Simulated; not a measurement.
# Response to strain in YN

Take YN in the rock salt structure (space group Fm-3m, No. 225) as the base.

```xyz
2
Lattice="0.0000 2.4099 2.4099 2.4099 0.0000 2.4099 2.4099 2.4099 0.0000" Properties=species:S:1:pos:R:3 pbc="T T T"
Y      0.0000     0.0000     0.0000
N      2.4099     2.4099     2.4099
```

Cartesian axes are those of the cell as printed.

Strains are applied to the cell and any free atomic positions relax.

Level of theory: LDA, no SOC.

Candidates:
(a) tensor shear ε_xy = +1.14 %
(b) tensor shear ε_xy = +0.86 %
(c) tensor shear ε_xy = +2.00 %
(d) tensor shear ε_xy = +1.71 %
(e) tensor shear ε_xy = +0.57 %

Notes on the quantities. energy relative to the base: free energy F.

**Question.** Order them by energy relative to the base, highest first.

**Answer.** (c) tensor shear ε_xy = +2.00 % (+9.0 meV/atom), (d) tensor shear ε_xy = +1.71 % (+6.6 meV/atom), (a) tensor shear ε_xy = +1.14 % (+2.9 meV/atom), (b) tensor shear ε_xy = +0.86 % (+1.7 meV/atom), (e) tensor shear ε_xy = +0.57 % (+0.7 meV/atom)

The mesh was chosen for an insulator and is coarse for the gapless case. Whether these cells are dynamically stable was not tested. The final runs are not spin-polarised.
